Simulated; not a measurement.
A 63-atom cell of Ti vacancy + Al on the Ti site in rock-salt TiN, charge 0, off equilibrium (a step of a relaxation). Level of theory: PBE, PAW (plane waves to 420 eV). 4×4×4 shifted k-points, no spin polarisation. The relaxation began from host sites. No random moves were made, so the site's symmetry is held.

```
63
Lattice="8.494 0.000 0.000 0.000 8.494 0.000 0.000 0.000 8.494" Properties=species:S:1:pos:R:3 pbc="T T T"
Al     0.000     2.088     2.088
Ti     2.103    -0.005     2.103
Ti     2.103     2.103    -0.005
N      0.000     0.018     2.179
N      0.000     2.179     0.018
N      2.169     0.000     0.000
N      2.088     2.123     2.123
Ti     0.000    -0.007     4.252
Ti     0.000     2.101     6.388
Ti     2.100     0.001     6.394
Ti     2.129     2.123     4.252
N      0.000     0.001     6.329
N      0.000     2.121     4.204
N      2.120    -0.002     4.250
N      2.119     2.122     6.372
Ti     0.000     4.252    -0.007
Ti     0.000     6.388     2.101
Ti     2.129     4.252     2.123
Ti     2.100     6.394     0.001
N      0.000     4.204     2.121
N      0.000     6.329     0.001
N      2.120     4.250    -0.002
N      2.119     6.372     2.122
Ti     0.000     4.254     4.254
Ti     0.000     6.389     6.389
Ti     2.120     4.247     6.371
Ti     2.120     6.371     4.247
N      0.000     4.243     6.375
N      0.000     6.375     4.243
N      2.125     4.249     4.249
N      2.121     6.372     6.372
Ti     4.247     0.003     0.003
Ti     4.247     2.124     2.124
Ti     6.391    -0.005     2.103
Ti     6.391     2.103    -0.005
N      4.247     0.004     2.120
N      4.247     2.120     0.004
N      6.325     0.000     0.000
N      6.406     2.123     2.123
Ti     4.247     0.002     4.247
Ti     4.247     2.123     6.372
Ti     6.394     0.001     6.394
Ti     6.365     2.123     4.252
N      4.247     0.001     6.376
N      4.247     2.124     4.244
N      6.373    -0.002     4.250
N      6.375     2.122     6.372
Ti     4.247     4.247     0.002
Ti     4.247     6.372     2.123
Ti     6.365     4.252     2.123
Ti     6.394     6.394     0.001
N      4.247     4.244     2.124
N      4.247     6.376     0.001
N      6.373     4.250    -0.002
N      6.375     6.372     2.122
Ti     4.247     4.247     4.247
Ti     4.247     6.371     6.371
Ti     6.374     4.247     6.371
Ti     6.374     6.371     4.247
N      4.247     4.246     6.371
N      4.247     6.371     4.246
N      6.369     4.249     4.249
N      6.373     6.372     6.372
```

**Question.** Which atoms (counted from 1) feel the largest forces, and how much energy is released by the end of this relaxation?

**Answer.** 
| atom | Fx | Fy | Fz | size (eV/Å) |
|---|---|---|---|---|
| Al1 | 0.00 | -0.42 | -0.42 | 0.60 |
| Ti9 | 0.00 | -0.42 | 0.40 | 0.58 |
| Ti17 | 0.00 | 0.40 | -0.42 | 0.58 |
| Ti10 | -0.41 | 0.01 | 0.39 | 0.57 |
| Ti19 | -0.41 | 0.39 | 0.01 | 0.57 |
| Ti42 | 0.41 | 0.01 | 0.39 | 0.57 |
| Ti51 | 0.41 | 0.39 | 0.01 | 0.57 |
Relaxation lowers the energy by 0.19 eV.
